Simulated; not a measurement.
A bare Ir wire along [111], 19 atoms a period, stretched and compressed along its axis from its relaxed period of 6.503 Å, atoms relaxed at each length.

The numbers are results of PBE (plane waves to 420 eV, PAW), not measurements. Mesh 1×1×10. No spin polarisation, so a magnetic state wasn't tested. Periodic along z alone, with about 11 Å of vacuum beside it. An idealised model, cut from the bulk lattice. Symmetry and one short period hold its shape; lower forms weren't sought. Values not marked SOC lack spin–orbit coupling. Buckling under compression is shut out by symmetry and the short period. Energies are free energies at a Fermi–Dirac width of 0.05 eV, from the unstrained cell.

```tsv
strain (%)	energy (meV a period)	axial force (nN)
-3.0	+366	-5.93
-1.5	+96	-3.14
0.0	0	-0.01
+1.5	+90	+2.84
+3.0	+317	+4.33
+6.0	+1013	+7.05
```

The slope of the force at zero strain is 200 nN.
